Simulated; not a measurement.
# (Ga,Al)2O3: Al7GaO12

A 40-atom cell of (Ga,Al)2O3 started in the beta-gallia structure, site fractions Ga 0.125, Al 0.875, short-range order 0.00 in the first shell of the mixed sites (0 is random, a negative value favours unlike neighbours), space group P1 at the end.

The mixing enthalpy is taken against the end members in the beta-gallia type (which need not be the stable form of Al2O3), relaxed in the same cell and mesh.

Method: PBE (plane waves to 420 eV, PAW). Scalar-relativistic, without spin–orbit coupling; PBE gaps are too small against experiment. Its k-point mesh 4×2×4, Fermi–Dirac width 0.01 eV.

| Property | Result |
|---|---|
| volume per atom | 9.81 Å³ |
| Al–O bonds | 1.883 Å on average, from 1.758 to 2.044 (70) |
| Ga–O bonds | 1.946 Å on average, from 1.834 to 2.108 (10) |
| mixing enthalpy per site of the mixed sublattice | 9 meV |
| departure of the mean lattice parameter from Vegard's line | under 0.15 %, inside the noise of the relaxations |
| PBE gap over the mesh and listed points off it | 3.95 eV |

```xyz
40
Lattice="0.0005 -5.9171 0.0001 11.6432 -0.0010 -2.8948 -0.0012 -0.0001 5.6966" Properties=species:S:1:pos:R:3 pbc="T T T"
Ga     1.0684     0.0147     4.2782
Al     1.0864    -2.9695     4.2786
Al     6.8472    -1.4798     2.8253
Al     6.8597    -4.4387     2.8173
Al    10.6148     0.0113    -1.4556
Al    10.6113    -2.9726    -1.4551
Al     4.7695    -1.4811    -0.0271
Al     4.7728    -4.4376    -0.0307
Al     7.6374     0.0040    -0.1132
Al     7.6373    -2.9635    -0.1194
Al     1.8555    -1.4897     1.3569
Al     1.8661    -4.4294     1.3593
Al     4.0013    -0.0010     2.8974
Al     3.9998    -2.9596     2.8958
Ga     9.7875    -1.4845     1.4869
Al     9.7764    -4.4326     1.4454
O      1.9258     0.0007     0.2036
O      1.8823    -2.9615     0.1653
O      7.6684    -1.4765    -1.2981
O      7.6389    -4.4417    -1.2900
O      9.7782     0.0563     2.6768
O      9.7436    -3.0154     2.6924
O      3.9659    -1.4805     4.0842
O      3.9598    -4.4387     4.0853
O      2.0663     0.0003     2.6867
O      2.0398    -2.9616     2.7332
O      7.7830    -1.4769     1.2645
O      7.8228    -4.4422     1.2795
O      9.6026     0.0458     0.0489
O      9.5887    -3.0046     0.0451
O      3.8135    -1.4925     1.5193
O      3.8186    -4.4263     1.5184
O      5.7458    -0.0017     0.0274
O      5.7507    -2.9584     0.0232
O     11.5857    -1.4805    -1.4194
O     11.6185    -4.4393    -1.4046
O      5.8755     0.0012     2.7635
O      5.8790    -2.9613     2.7658
O      0.0773    -1.5318     4.2115
O      0.0250    -4.3804     4.2146
```
